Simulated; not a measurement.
# Pulling apart zinc-blende InSb on a (110) plane

A periodic column of 12 atoms of zinc-blende InSb on a (110) plane, 14.1 Å high with a cross-section of 31.15 Å², is opened rigidly by δ between two planes (InSb and InSb) that lie 2.35 Å apart in the crystal; no atom relaxes. E is the energy per area over the closed crystal. It reaches 1.27 J/m² at δ = 3.5 Å and 1.288 J/m² at 7 Å, which is taken as W, the work of separation into unrelaxed faces. Rose's binding relation, made for metals, has E = W·[1 - (1 + t)·exp(-t)] with t = δ/λ, so each row gives a t, and t should be a line through zero in δ. At large t a small error in W moves t much: 1 % in W is about 0.05 at t = 3. Level of theory: PBE (plane waves to 420 eV, PAW). All rows share a 6×4×2 k mesh and Fermi-Dirac smearing of 0.05 eV (energies taken to zero smearing), without spin polarisation or spin-orbit coupling.

```
δ (Å)     t  E (J/m²)
-----  ----  --------
0.30   0.47     0.106
0.45   0.72     0.210
0.60   0.97     0.327
0.80   1.32     0.489
1.00   1.68     0.643
1.70      ?         ?
```

### Question
Fit t against δ with a straight line, and predict the withheld value at δ = 1.70.

### Answer
With u = δ - 0.63, the rows have u = -0.33000, -0.18000, -0.03000, 0.17000, 0.37000. Means: u 0, t 1.032. About the means, the sum of products is 0.53220 and the sum of squares of u is 0.30800; the slope is their ratio. Least squares gives t = 1.032 + 1.728·u. Residuals (row less fit): 0.008, -0.001, -0.010, -0.006, 0.009; standard error 0.010 (degrees of freedom: 3). The slope gives λ = 0.58 Å, and the line's value at δ = 0 is -0.06, where the relation has zero. The relation's largest opening stress is W/(e·λ) = 1.288/(2.718 × 0.58) × 10 = 8 GPa; the steepest step between computed openings has 8 GPa. At the withheld row, u = 1.07000, so t = 1.032 + 1.728 × 1.07000 = 2.881. The calculation gives 3.00, 0.119 above the prediction (4.7 % of the range of t, this row included). The row lies outside the fitted rows, so this is an extrapolation.

 Openings of 0.15, 1.3, 2.2 and 2.8 Å were run too and aren't shown. Only series are tabulated where E rises all the way to W of 0.6 J/m² or more and the shown t lie near a line through zero, so the table doesn't show how often the relation holds.

In energy, the predicted t means E = 1.288 × [1 - (1 + 2.88)·exp(-2.88)] = 1.01 J/m², against 1.03 J/m² from the run.

Each row is one calculation, so residuals can be the form's limits or numerical noise.
